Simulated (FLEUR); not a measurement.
## Short convergence ladders for the (110) slab of Li (cut from a parent of space group no. 229; 3 atoms in the cell)

```
CELL_PARAMETERS angstrom
      3.03150     0.00000     0.00000
     -4.04200     2.85812     0.00000
      0.00000     0.00000    18.95041
ATOMIC_POSITIONS crystal
  Li 0.00000 0.00000 0.36939
  Li 0.00000 0.50000 0.50000
  Li 0.00000 0.00000 0.63062
```

Base method: PBEsol, all-electron FLAPW (FLEUR, film geometry), scalar-relativistic valence run with FLEUR.

Base settings: Kmax = 3.9 1/bohr; GmaxXC = 15.6 1/bohr; xcFunctional = PBEs; jspins = 1; l_soc = F; mode = hist; fermiSmearingEnergy = 0.00367493 Htr; mesh (inpgen div1-3) = 8 8 1; inpgen gamma flag = true; Gmax = 15.6 1/bohr.

Core times come from one kind of shared machine, to one figure; runs under 30 s give none.

**The k-point mesh**

Moved along: kpt_gamma.

Only quantities that move along the ladder and can be compared are tabulated.

| kpt_div | free energy less the last step's (meV/atom) | largest difference of a force vector from the last step's (eV/Å) | core time / last (rough) |
|---|---|---|---|
| 3 3 1 | -75.92 | 0.025 | 0.6 |
| 5 5 1 | 3.22 | 0.005 | 0.5 |
| 7 7 1 | 0.85 | 0.003 | 0.3 |
| 8 8 1 | 5.12 | 0.002 | 0.8 |
| 11 11 1 | 0.00 | 0.000 | 1 |

Coarsest kpt_div that holds the forces within 0.01 eV/Å of the last step, with all finer ones: 5 5 1; the step before is off by 0.025 eV/Å.

Coarsest kpt_div that holds the free energy within 2 meV/atom: not settled: the last two steps still differ by 5.1 meV/atom, over half the tolerance, so the ladder does not show it.

**The basis cutoff**

Moved along: Gmax, GmaxXC.

The mesh stays at the base's, so the ladder's end is converged at best in this setting alone.

Only quantities that move along the ladder and can be compared are tabulated.

```tsv
Kmax	free energy less the last step's (meV/atom)	core time / last (rough)
2.76 1/bohr	2.77	0.4
3.02 1/bohr	1.38	0.4
3.26 1/bohr	0.76	0.5
3.6 1/bohr	0.46	0.7
3.9 1/bohr	0.24	0.9
4.78 1/bohr	0.00	1
```

State of the free energy at the end of the ladder: still drifting one way, by 0.46 meV/atom over the last two steps, so the last step is no safe reference.

**The setting dTilda**

The mesh stays at the base's, so the ladder's end is converged at best in this setting alone.

Only quantities that move along the ladder and can be compared are tabulated.

| dTilda | free energy less the last step's (meV/atom) | largest difference of a force vector from the last step's (eV/Å) | core time / last (rough) |
|---|---|---|---|
| 16.49 bohr | 15.12 | 0.023 | 0.5 |
| 17.49 bohr | 0.21 | 0.004 | 0.7 |
| 18.49 bohr | -0.02 | 0.003 | 0.7 |
| 19.49 bohr | -0.03 | 0.003 | 0.4 |
| 21.49 bohr | 0.00 | 0.000 | 1 |

Coarsest dTilda that holds the free energy within 2 meV/atom of the last step, with all finer ones: 17.49 bohr; the step before is off by 15 meV/atom.

Coarsest dTilda that holds the forces within 0.01 eV/Å of the last step, with all finer ones: 17.49 bohr; the step before is off by 0.023 eV/Å.

On the base run: the starting cell has typed, rounded lattice constants, without a prior relaxation at this level. The slab is cut from that crystal, and its faces are unrelaxed. Its lattice was rescaled by up to half a per cent. Values depend on the basis (sphere radii, cutoffs, local orbitals), which need not be converged.
